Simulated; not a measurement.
A 120-atom cell of Si on the Ga site (broken-bond start) in beta Ga2O3, charge +1, off equilibrium (a step of a relaxation). Calculation: PBE, PAW (plane waves to 420 eV). 2×2×2 shifted k-points, no spin polarisation. The relaxation began from the geometry relaxed at the charge before, with small random moves. Other starts of this defect can end lower.

```
120
Lattice="12.455 0.000 0.002 0.000 9.250 0.000 -2.785 0.000 11.420" Properties=species:S:1:pos:R:3 pbc="T T T"
Si     0.005     0.006     4.551
Ga     1.551     1.587     1.791
Ga     3.305    -0.014     3.967
Ga     4.803     1.525     1.172
Ga     6.229     1.540     4.544
Ga     7.754    -0.008     1.789
Ga     9.507     1.516     3.874
Ga    11.054     0.007     1.165
O     -0.862     1.385     4.285
O      1.849    -0.003     0.664
O      1.266    -0.008     3.410
O      3.423     1.504     2.497
O      2.968     1.548     5.106
O      5.810    -0.006     1.466
O      5.236    -0.008     4.242
O      8.119     1.536     0.630
O      7.593     1.537     3.224
O      9.682     0.004     2.505
O      9.196    -0.018     5.097
O     12.039     1.534     1.504
Ga    -1.365    -0.003    10.246
Ga     0.148     1.540     7.486
Ga     1.923    -0.005     9.616
Ga     3.452     1.537     6.883
Ga     4.860     1.536    10.246
Ga     6.381    -0.010     7.505
Ga     8.141     1.536     9.630
Ga     9.664     0.013     6.901
O     -2.363     1.536     9.950
O      0.436    -0.012     6.187
O     -0.020    -0.005     8.872
O      2.060     1.515     8.170
O      1.540     1.523    10.790
O      4.447    -0.007     7.169
O      3.855    -0.006     9.954
O      6.736     1.539     6.334
O      6.222     1.537     8.936
O      8.303    -0.008     8.207
O      7.805    -0.004    10.807
O     10.674     1.524     7.156
Ga     0.021     3.072     4.527
Ga     1.540     4.626     1.791
Ga     3.297     3.082     3.921
Ga     4.822     4.617     1.171
Ga     6.241     4.623     4.535
Ga     7.757     3.072     1.793
Ga     9.544     4.619     3.912
Ga    11.049     3.084     1.161
O     -0.954     4.622     4.232
O      1.887     3.087     0.615
O      1.384     3.061     3.207
O      3.455     4.614     2.484
O      2.932     4.620     5.089
O      5.803     3.068     1.469
O      5.233     3.081     4.241
O      8.112     4.617     0.630
O      7.620     4.619     3.235
O      9.706     3.059     2.499
O      9.272     3.058     5.073
O     12.055     4.624     1.470
Ga    -1.374     3.087    10.238
Ga     0.157     4.630     7.505
Ga     1.904     3.078     9.629
Ga     3.435     4.615     6.885
Ga     4.852     4.616    10.243
Ga     6.382     3.076     7.501
Ga     8.142     4.623     9.624
Ga     9.671     3.078     6.893
O     -2.375     4.625     9.954
O      0.488     3.058     6.336
O     -0.006     3.086     8.928
O      2.069     4.621     8.197
O      1.556     4.619    10.796
O      4.443     3.083     7.177
O      3.844     3.074     9.957
O      6.748     4.616     6.324
O      6.220     4.618     8.932
O      8.304     3.075     8.199
O      7.794     3.075    10.791
O     10.668     4.623     7.175
Ga     0.012     6.197     4.524
Ga     1.519     7.691     1.776
Ga     3.294     6.153     3.917
Ga     4.800     7.705     1.174
Ga     6.228     7.702     4.541
Ga     7.761     6.162     1.794
Ga     9.479     7.719     3.924
Ga    11.057     6.163     1.172
O     -0.868     7.848     4.300
O      1.898     6.161     0.614
O      1.380     6.160     3.210
O      3.428     7.727     2.499
O      2.950     7.700     5.107
O      5.808     6.168     1.471
O      5.233     6.157     4.244
O      8.118     7.704     0.628
O      7.596     7.701     3.224
O      9.707     6.177     2.503
O      9.266     6.177     5.079
O     12.046     7.694     1.507
Ga    -1.369     6.160    10.243
Ga     0.140     7.700     7.498
Ga     1.906     6.159     9.631
Ga     3.451     7.696     6.889
Ga     4.861     7.700    10.251
Ga     6.384     6.157     7.501
Ga     8.144     7.702     9.625
Ga     9.679     6.171     6.898
O     -2.363     7.707     9.966
O      0.489     6.162     6.342
O     -0.009     6.161     8.938
O      2.062     7.723     8.174
O      1.542     7.713    10.786
O      4.443     6.155     7.176
O      3.848     6.163     9.957
O      6.735     7.699     6.331
O      6.224     7.706     8.937
O      8.306     6.168     8.197
O      7.792     6.167    10.799
O     10.665     7.702     7.177
```

Task: Which atoms (counted from 1) feel the largest forces, and how much energy is released by the end of this relaxation?

Result: 
```json
[
 {"atom": "Si1", "Fx": "0.72", "Fy": "-0.51", "Fz": "0.26", "size (eV/Å)": "0.92"},
 {"atom": "O30", "Fx": "-0.08", "Fy": "0.09", "Fz": "-0.78", "size (eV/Å)": "0.79"},
 {"atom": "Ga81", "Fx": "0.44", "Fy": "-0.30", "Fz": "0.36", "size (eV/Å)": "0.64"},
 {"atom": "O110", "Fx": "-0.11", "Fy": "0.13", "Fz": "-0.49", "size (eV/Å)": "0.52"},
 {"atom": "O89", "Fx": "-0.13", "Fy": "0.48", "Fz": "-0.08", "size (eV/Å)": "0.50"},
 {"atom": "Ga28", "Fx": "-0.10", "Fy": "-0.49", "Fz": "-0.07", "size (eV/Å)": "0.50"}
]
```
Relaxation lowers the energy by 0.11 eV.
